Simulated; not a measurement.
## A computed series for YN: pressure series

Base system: YN in the rock salt structure (space group Fm-3m, No. 225; a = 4.906 Å).

Cell and atoms are relaxed at each pressure.

The values are results of Kohn–Sham DFT with the PBE functional, run with PAW and 420 eV plane waves, without spin-orbit coupling, not measurements.

```csv
variant,density,smallest direct gap,band gap,electron mass
base,5.79 g/cm³,0.61 eV,0.21 eV,"1.3 mₑ along k, 0.11 mₑ across (at X)"
pressure −2 GPa,5.72 g/cm³,0.64 eV,0.23 eV,"1.3 mₑ along k, 0.12 mₑ across"
pressure −1 GPa,5.75 g/cm³,0.62 eV,0.22 eV,"1.3 mₑ along k, 0.11 mₑ across (at X)"
pressure 0.3 GPa,5.80 g/cm³,0.60 eV,0.21 eV,"1.3 mₑ along k, 0.11 mₑ across (at X)"
pressure 0.7 GPa,5.81 g/cm³,0.60 eV,0.20 eV,"1.3 mₑ along k, 0.11 mₑ across (at X)"
pressure 1.5 GPa,5.84 g/cm³,0.59 eV,0.20 eV,"1.3 mₑ along k, 0.11 mₑ across (at X)"
pressure 3 GPa,5.90 g/cm³,0.56 eV,0.18 eV,"1.3 mₑ along k, 0.10 mₑ across (at X)"
pressure 5 GPa,5.96 g/cm³,0.53 eV,0.16 eV,"1.3 mₑ along k, 0.098 mₑ across (at X)"
pressure 7.5 GPa,6.04 g/cm³,0.50 eV,0.14 eV,"1.3 mₑ along k, 0.092 mₑ across (at X)"
pressure 10 GPa,6.12 g/cm³,0.46 eV,0.11 eV,"1.3 mₑ along k, 0.086 mₑ across"
```

Load acts through the strain it causes; cell and atoms are relaxed under it. Masses are band curvatures over ±0.01 Å⁻¹ around the edge. Along k means along the line from Γ to the band edge. No phonon test of stability was made. No other phases were tried under pressure. The base started in Pnma and relaxed to Fm-3m at this level. The zero or small gap of YN can change with the level of theory.
